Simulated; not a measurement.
We look at the formation energy of CdTe (CsCl type, Pm-3m) from the elements. Reaction: Te (P3₁21) + Cd (hcp) → CdTe (CsCl type). Negative: the products are lower in energy. The value is per atom of the solid.

CdTe (CsCl type, Pm-3m), 2 atoms in the cell; this is a structure built by hand that this text hasn't matched to a measured one; metallic (partly filled levels) with PBE, k-point mesh 10×10×10 on the run's own vectors.
```
CELL_PARAMETERS angstrom
      3.71768     0.00000     0.00000
      0.00000     3.71768     0.00000
      0.00000     0.00000     3.71768
ATOMIC_POSITIONS crystal
  Cd 0.00000 0.00000 0.00000
  Te 0.50000 0.50000 0.50000
```

Te (P3₁21), 3 atoms in the cell, k-point mesh 12×12×6 on the run's own vectors. Conventional cell: a = 4.3164 Å, b = 4.3164 Å, c = 5.9666 Å, α = 90.00°, β = 90.00°, γ = 120.00°.

Cd (hcp, P6₃/mmc), 2 atoms in the cell, k-point mesh 24×24×10 on the run's own vectors. Conventional cell: a = b = 2.9836 Å, c = 5.5369 Å, α = β = 90.00°, γ = 120.00°.

Plane-wave PAW calculations with the program, its default PAW set, cutoff 420 eV, 500 eV for r2SCAN. The structures are at rest with PBE+D3(BJ); other levels are single points on them. Neutral cells; Fermi-Dirac smearing of at most 0.10 eV in the solids, energies taken to zero width. The lattices are those relaxed with PBE+D3(BJ), so at other levels the solids can be strained, which adds to the spread. A dispersion term (D3(BJ), or D4 for r2SCAN) was computed beside these levels and is taken off wherever the name lacks it. Nuclei at rest; no vibrational terms. The runs are scalar-relativistic, without spin-orbit coupling.

**Question.** What is the computed value (PBE)?

**Answer.** 0.07 eV/atom, for Te (P3₁21) + Cd (hcp) → CdTe (CsCl type).

**Question.** List the value at the remaining levels and say how far they part.

**Answer.** 
| Method | value (eV/atom) | less PBE |
|---|---|---|
| PBE+D3(BJ) | 0.06 | -0.01 |
| r2SCAN+D4 | 0.05 | -0.02 |

The levels shown span 0.02 eV/atom, from r2SCAN+D4 (0.05) to PBE (0.07).
